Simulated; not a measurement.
## What tensor shear ε_yz = −0.62 % does to SrVO3

Take SrVO₃ in the cubic perovskite structure (space group Pm-3m, No. 221; a = 3.8407 Å; ferromagnetic) as the base. Axes: x, y, z lie along the cube axes.

Now apply this change: a pure shear with ε_yz = ε_zy = -0.0062; the atoms relax in the strained cell.

All numbers come from r2SCAN, spin-orbit coupling left out. k-mesh 12×12×12 (Γ-centred); smearing 0.05 eV (Fermi–Dirac).

The volume per atom stays 11.33 Å³ and the space group goes from Pm-3m (No. 221) to Cmmm (No. 65). The shortest interatomic distance remains 1.920 Å and the energy increases by 0.7 meV/atom. The pressure (mean of the normal stresses, compression positive) stays 0.0 GPa and the band gap is still zero. The magnetic state stays ferromagnetic and the largest site moment is still 0.82 μB. The stress (xx, yy, zz, yz, xz, xy; compression positive) amounts to (0.0, 0.0, 0.0, 1.6, 0.0, 0.0) GPa (rough).

Final structure:

```
SrVO3
1.0
    3.84069     0.00000     0.00000
    0.00000     3.84069    -0.02381
    0.00000    -0.02381     3.84069
Sr V O
1 1 3
Direct
  0.00000   0.00000   0.00000
  0.50000   0.50000   0.50000
  0.00000   0.50000   0.50000
  0.50000   0.50000   0.00000
  0.50000   0.00000   0.50000
```

Real SrVO₃ is a paramagnetic metal without magnetic order; the ferromagnetic state here is what r2SCAN gives, and other orders were not ruled out. Without a gap, meshes like the base's 12×12×12 leave anisotropic stresses uncertain by several tenths of a GPa, and small strain energies with them. No phonon test of stability was made. No Hubbard U is applied, and correlation can decide whether such a compound is a metal.
